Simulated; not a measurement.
A geometry from early in the relaxation of the (11-23) surface of hcp Be in its 1x1 cell, outermost plane spacing 0.41 Å in the ideal cut.

```
CELL_PARAMETERS angstrom
      3.91729     0.00000     0.00000
      1.95865     4.92406     0.00000
      0.00000     0.00000    26.00000
ATOMIC_POSITIONS crystal
  Be 0.02189 0.28956 0.31086
  Be 0.39900 0.86867 0.32662
  Be 0.44278 0.44778 0.34238
  Be 0.81989 0.02689 0.35814
  Be 0.86367 0.60600 0.37390
  Be 0.24078 0.18511 0.38967
  Be 0.28456 0.76422 0.40543
  Be 0.66167 0.34333 0.42119
  Be 0.70544 0.92244 0.43695
  Be 0.08256 0.50155 0.45271
  Be 0.12633 0.08066 0.46848
  Be 0.50345 0.65978 0.48424
  Be 0.54723 0.23888 0.50000
  Be 0.92434 0.81800 0.51576
  Be 0.96811 0.39711 0.53152
  Be 0.34522 0.97622 0.54729
  Be 0.38900 0.55533 0.56305
  Be 0.76611 0.13444 0.57881
  Be 0.80989 0.71355 0.59457
  Be 0.18700 0.29266 0.61033
  Be 0.23078 0.87177 0.62610
  Be 0.60789 0.45088 0.64186
  Be 0.65167 0.02999 0.65762
  Be 0.02878 0.60910 0.67338
  Be 0.07256 0.18821 0.68914
```

Model: 25-atom slab, 9.8 Å thick at the start (thin: gaps and levels are the slab's own), 10x8x1 mesh, Fermi-Dirac 0.1 eV, dipole correction, one frame; no symmetry held; no spin, no spin-orbit, no U.

### Question
Which of the free atoms feel forces over three tenths of the largest in PBE run with an electronic-structure code, and what are they?

### Answer


```
atom  Fx (eV/Å)     Fy     Fz
----  ---------  -----  -----
Be1       -0.07   0.25   0.81
Be25      -0.07  -0.25  -0.81
Be5       -0.07  -0.13  -0.72
Be21      -0.07   0.13   0.72
Be4        0.46   0.14  -0.34
Be22       0.46  -0.14   0.34
Be2       -0.43  -0.14   0.23
Be24      -0.42   0.14  -0.23
Be6        0.11   0.19  -0.34
Be20       0.11  -0.19   0.34
```
